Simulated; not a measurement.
Here is the system:

End structure of B on the (100) surface of germanium (p(2x2) alternately buckled dimers; a constructed slab, bottom: dihydride, held), one in a cell of 66 Å², started at the site 'bridge Ge-Ge (span 4.1 Å)':

```yaml
crystal:
  lattice:
    - [8.14587, 0.00000, 0.00000]
    - [0.00000, 8.14587, 0.00000]
    - [0.00000, 0.00000, 30.50000]
  atoms:
    - { symbol: Ge, position: [0.25000, 0.00000, 0.34812] }
    - { symbol: Ge, position: [0.75000, 0.00000, 0.34812] }
    - { symbol: Ge, position: [0.25000, 0.50000, 0.34812] }
    - { symbol: Ge, position: [0.75000, 0.50000, 0.34812] }
    - { symbol: Ge, position: [0.25000, 0.25000, 0.39534] }
    - { symbol: Ge, position: [0.75000, 0.25000, 0.39534] }
    - { symbol: Ge, position: [0.25000, 0.75000, 0.39534] }
    - { symbol: Ge, position: [0.75000, 0.75000, 0.39534] }
    - { symbol: Ge, position: [0.99798, 0.25025, 0.44210] }
    - { symbol: Ge, position: [0.50202, 0.24975, 0.44210] }
    - { symbol: Ge, position: [0.99798, 0.74975, 0.44210] }
    - { symbol: Ge, position: [0.50202, 0.75025, 0.44210] }
    - { symbol: Ge, position: [0.99146, 0.00000, 0.48903] }
    - { symbol: Ge, position: [0.50156, 0.00000, 0.48925] }
    - { symbol: Ge, position: [0.99844, 0.50000, 0.48925] }
    - { symbol: Ge, position: [0.50854, 0.50000, 0.48903] }
    - { symbol: Ge, position: [0.24709, 0.99376, 0.53349] }
    - { symbol: Ge, position: [0.74648, 0.99686, 0.53897] }
    - { symbol: Ge, position: [0.25363, 0.50584, 0.53371] }
    - { symbol: Ge, position: [0.75275, 0.50181, 0.53878] }
    - { symbol: Ge, position: [0.26796, 0.24901, 0.57603] }
    - { symbol: Ge, position: [0.74800, 0.24962, 0.58558] }
    - { symbol: Ge, position: [0.23698, 0.75141, 0.58359] }
    - { symbol: Ge, position: [0.74236, 0.74881, 0.58870] }
    - { symbol: Ge, position: [0.02386, 0.25278, 0.62213] }
    - { symbol: Ge, position: [0.49424, 0.27530, 0.63217] }
    - { symbol: Ge, position: [0.99794, 0.74258, 0.63769] }
    - { symbol: Ge, position: [0.48190, 0.73019, 0.63344] }
    - { symbol: Ge, position: [0.09429, 0.01127, 0.67910] }
    - { symbol: Ge, position: [0.39414, 0.00610, 0.65785] }
    - { symbol: Ge, position: [0.11117, 0.48367, 0.67908] }
    - { symbol: Ge, position: [0.43307, 0.49614, 0.68881] }
    - { symbol: H, position: [0.39806, 0.00000, 0.31517] }
    - { symbol: H, position: [0.10194, 0.00000, 0.31517] }
    - { symbol: H, position: [0.89806, 0.00000, 0.31517] }
    - { symbol: H, position: [0.60194, 0.00000, 0.31517] }
    - { symbol: H, position: [0.39806, 0.50000, 0.31517] }
    - { symbol: H, position: [0.10194, 0.50000, 0.31517] }
    - { symbol: H, position: [0.89806, 0.50000, 0.31517] }
    - { symbol: H, position: [0.60194, 0.50000, 0.31517] }
    - { symbol: B, position: [0.05974, 0.25062, 0.69212] }
```

Set-up: 41 atoms, 11.3 Å thick at the start with caps and adatoms under the adsorbate (thin: gaps and levels are the slab's own); mesh 3x3x1; 0.01 eV smearing; dipole correction on; 24 atoms held, the rest relaxed; no symmetry held; spin-polarised, no spin-orbit, no U, no dispersion correction. The slab's bands overlap by band count, but on this coarse mesh the levels on either side of the Fermi level lie about as far apart as the work function changes, so the work function and its change are rough. The starting moment vanished. At the end it is bonded to 3 Ge. In PBE it is, or lies within 0.03 eV of, the lowest of the starts that converged.

A negative adsorption energy means that the adsorbate is more stable on the surface than in its reference.

Question: Estimate the change of the work function that PBE returns for this input.

Answer: -0.15 eV

Question: Estimate the work function of the top face that PBE returns for this input.

Answer: 4.39 eV

Question: What change of the step from the bottom to the top vacuum level, against the clean slab does PBE give?

Answer: 0.16 eV

Question: What adsorption energy against an atom of alpha boron does PBE give?

Answer: 2.37 eV
